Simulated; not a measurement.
The starting structures come from a database of crystals and need not be the phases stable at ambient conditions.

 Where the default PAW files enter, the runs use the earlier of the program's two default sets.

**Evanescent states of ZnCl$_{2}$ (P4_2/nmc, not sure to be the ambient phase, 6 atoms a cell, 24.3 Å³ an atom) along the normal of (001)**

Level of theory: PBEsol (plane waves, PAW).

No gap correction and no spin-orbit coupling; mid-gap values are interpolated between computed energies.

Energies count from the valence-band top; κ is the least over a 8×8 mesh across the current.

```json
[
 {"E (eV)": "0.09", "κ (1/Å)": "0.176", "where": "Γ"},
 {"E (eV)": "0.27", "κ (1/Å)": "0.221", "where": "Γ"},
 {"E (eV)": "0.45", "κ (1/Å)": "0.252", "where": "Γ"},
 {"E (eV)": "0.63", "κ (1/Å)": "0.275", "where": "Γ"},
 {"E (eV)": "0.81", "κ (1/Å)": "0.292", "where": "Γ"},
 {"E (eV)": "0.99", "κ (1/Å)": "0.304", "where": "Γ"},
 {"E (eV)": "1.17", "κ (1/Å)": "0.313", "where": "Γ"},
 {"E (eV)": "1.35", "κ (1/Å)": "0.319", "where": "Γ"},
 {"E (eV)": "1.53", "κ (1/Å)": "0.322", "where": "Γ"},
 {"E (eV)": "1.71", "κ (1/Å)": "0.322", "where": "Γ"},
 {"E (eV)": "1.89", "κ (1/Å)": "0.319", "where": "Γ"},
 {"E (eV)": "2.07", "κ (1/Å)": "0.314", "where": "Γ"},
 {"E (eV)": "2.25", "κ (1/Å)": "0.306", "where": "Γ"},
 {"E (eV)": "2.43", "κ (1/Å)": "0.296", "where": "Γ"},
 {"E (eV)": "2.61", "κ (1/Å)": "0.282", "where": "Γ"},
 {"E (eV)": "2.79", "κ (1/Å)": "0.265", "where": "Γ"},
 {"E (eV)": "2.97", "κ (1/Å)": "0.243", "where": "Γ"},
 {"E (eV)": "3.15", "κ (1/Å)": "0.215", "where": "Γ"},
 {"E (eV)": "3.33", "κ (1/Å)": "0.178", "where": "Γ"},
 {"E (eV)": "3.51", "κ (1/Å)": "0.124", "where": "Γ"}
]
```

Question: How thick must the barrier be to attenuate the transmission by 10^6 when the electrodes' Fermi level lies at 0.99 eV, and what attenuation does that film give at 0.81 eV?

Answer: d = 6 ln 10 / (2 × 0.304) = 22.7 Å. At 0.81 eV it gives 6 × 0.292/0.304 = 5.8 decades.
